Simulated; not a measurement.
Structure of molten In₉Ga₉Zn₉O₃₉W (periodic cell): The frame is taken from the liquid, at a set temperature of 2300 K (mean kinetic temperature of the stretch 2207 K), run with the CHGNet potential and a short-range wall. O atoms were pushed apart under 1.9 Å during the dynamics, to hinder bonds among them. The volume is set by the preparation, not predicted. It is a model cell: composition and starting density were chosen by hand, and all elements were melted together. Levels lie close to the Fermi energy in this frame, and no moments were tried. The stretch lasted under a few ps.

```
Ga9In9WZn9O39
1.0
    9.47546     0.00000     0.00000
    0.00000     9.47546     0.00000
    0.00000     0.00000     9.47546
In Ga Zn O W
9 9 9 39 1
Direct
  0.49539   0.70768   0.93876
  0.12229   0.80990   0.91276
  0.88259   0.30646   0.35255
  0.54425   0.88669   0.59353
  0.28024   0.62922   0.59376
  0.80910   0.98325   0.84158
  0.22223   0.40824   0.94761
  0.06342   0.06289   0.63004
  0.42965   0.91700   0.24062
  0.70501   0.03844   0.36136
  0.86933   0.59207   0.87345
  0.37898   0.26839   0.61167
  0.02528   0.41475   0.69130
  0.93994   0.72896   0.57528
  0.49567   0.30735   0.29981
  0.73153   0.27230   0.63981
  0.59585   0.42099   0.86829
  0.70905   0.67390   0.30029
  0.58075   0.52782   0.52522
  0.91893   0.96201   0.17375
  0.56687   0.10277   0.01753
  0.98673   0.62095   0.19529
  0.16537   0.87422   0.37274
  0.17222   0.32157   0.32005
  0.35937   0.00792   0.80929
  0.18954   0.07854   0.08813
  0.85657   0.30369   0.02605
  0.55885   0.93434   0.85100
  0.33965   0.36527   0.45474
  0.22736   0.38275   0.72794
  0.82774   0.12287   0.71433
  0.54440   0.33675   0.69659
  0.28139   0.08558   0.29808
  0.52041   0.68993   0.17463
  0.11346   0.04557   0.89256
  0.56484   0.07983   0.50699
  0.32359   0.72771   0.42365
  0.12495   0.92552   0.17552
  0.85327   0.59494   0.46755
  0.04960   0.60864   0.68157
  0.34618   0.89243   0.02807
  0.29840   0.08937   0.61639
  0.15185   0.64524   0.32770
  0.04211   0.58569   0.96946
  0.38036   0.18517   0.90751
  0.40830   0.51522   0.86815
  0.24951   0.60732   0.06235
  0.80067   0.48472   0.71609
  0.04039   0.25186   0.17865
  0.83110   0.45169   0.17727
  0.30475   0.82991   0.70930
  0.89427   0.07090   0.36582
  0.03778   0.31985   0.50635
  0.80753   0.09410   0.05727
  0.66393   0.85177   0.37828
  0.83669   0.73469   0.16090
  0.32507   0.37222   0.19787
  0.00455   0.34600   0.87470
  0.52131   0.50644   0.33376
  0.56945   0.68021   0.69555
  0.67801   0.27529   0.90223
  0.06590   0.85109   0.54981
  0.70071   0.26191   0.44545
  0.57388   0.14256   0.21730
  0.68051   0.57137   0.97431
  0.87499   0.79223   0.82183
  0.34790   0.58547   0.25137
```

Method: PBE, scalar-relativistic without spin-orbit coupling (plane waves to 420 eV, PAW). Sampling: the zone centre alone; Fermi-Dirac width 0.1 eV; no spin polarisation. One k-point is coarse where levels lie close to the Fermi energy, as here: forces can move by some tenths of an eV/Å on a denser mesh.

Task: What static pressure (without the ions' kinetic part) does the frame have on this sampling and cutoff?

Result: 7.4 kbar

Task: What forces act on the atoms?

Result: 
| atom | Fx | Fy | Fz |
|---|---|---|---|
| In1 | 0.20 | 1.35 | -1.18 |
| In2 | 0.70 | -0.09 | 0.39 |
| In3 | 1.47 | 0.89 | -2.58 |
| In4 | -0.94 | -1.46 | 1.80 |
| In5 | -1.39 | -1.56 | 5.17 |
| In6 | -2.67 | -1.67 | 6.22 |
| In7 | 0.05 | -1.01 | -0.30 |
| In8 | 1.15 | 1.54 | 0.44 |
| In9 | -0.46 | 1.19 | -0.38 |
| Ga10 | -0.69 | 2.45 | 0.82 |
| Ga11 | -1.85 | 0.06 | 0.75 |
| Ga12 | -1.54 | -0.71 | 2.39 |
| Ga13 | 0.17 | -0.90 | -0.79 |
| Ga14 | -3.02 | -3.50 | 0.65 |
| Ga15 | -0.78 | -1.51 | 0.96 |
| Ga16 | -1.17 | 0.70 | 1.41 |
| Ga17 | -3.71 | 6.08 | -0.38 |
| Ga18 | 1.71 | -0.42 | -1.23 |
| Zn19 | 0.92 | 0.62 | 3.00 |
| Zn20 | 0.02 | 0.10 | 0.05 |
| Zn21 | 0.19 | 1.03 | -2.03 |
| Zn22 | 1.15 | -1.60 | -0.17 |
| Zn23 | -0.34 | 0.60 | -0.82 |
| Zn24 | -0.42 | -1.39 | 1.02 |
| Zn25 | -0.69 | 0.34 | 0.40 |
| Zn26 | 0.89 | 2.76 | -0.81 |
| Zn27 | 0.46 | -0.40 | -0.12 |
| O28 | 1.68 | 0.10 | 0.08 |
| O29 | 0.59 | 0.40 | -1.14 |
| O30 | 0.47 | 0.24 | -2.12 |
| O31 | 2.04 | 3.79 | -5.28 |
| O32 | 0.19 | 0.08 | -3.48 |
| O33 | 0.77 | -0.70 | -0.04 |
| O34 | -2.11 | 0.66 | 0.97 |
| O35 | -0.66 | -1.88 | -1.26 |
| O36 | -0.27 | -1.37 | 0.31 |
| O37 | 5.67 | 2.40 | -2.54 |
| O38 | -2.94 | -3.39 | 0.88 |
| O39 | -2.19 | 1.05 | -1.88 |
| O40 | 1.76 | 0.27 | -0.19 |
| O41 | 0.76 | -0.70 | -0.13 |
| O42 | -0.91 | 0.32 | 0.14 |
| O43 | -1.10 | -3.10 | -3.06 |
| O44 | -1.01 | 1.99 | 0.02 |
| O45 | 0.10 | 0.19 | 1.56 |
| O46 | 1.24 | 0.03 | 0.66 |
| O47 | 3.72 | 0.28 | 5.14 |
| O48 | 0.14 | -1.89 | -0.50 |
| O49 | 0.70 | 0.24 | 0.04 |
| O50 | 0.30 | -0.59 | 1.27 |
| O51 | -0.37 | -1.20 | 0.89 |
| O52 | -0.05 | -0.74 | -0.09 |
| O53 | -0.06 | -0.50 | 1.09 |
| O54 | -0.10 | -1.91 | -0.81 |
| O55 | -1.37 | -1.28 | 0.18 |
| O56 | -0.88 | 2.31 | 0.49 |
| O57 | 1.58 | 2.70 | -1.29 |
| O58 | -0.28 | -0.46 | 0.61 |
| O59 | 1.80 | -0.39 | 0.47 |
| O60 | -0.39 | 0.11 | -2.78 |
| O61 | 3.34 | -5.75 | 2.77 |
| O62 | 1.86 | 3.75 | -0.89 |
| O63 | -1.07 | 2.16 | 0.25 |
| O64 | -0.07 | -0.19 | 0.88 |
| O65 | 0.58 | 0.44 | -1.27 |
| O66 | 1.73 | -2.10 | -1.04 |
| W67 | -4.60 | 1.15 | -3.61 |
(forces in eV/Å)
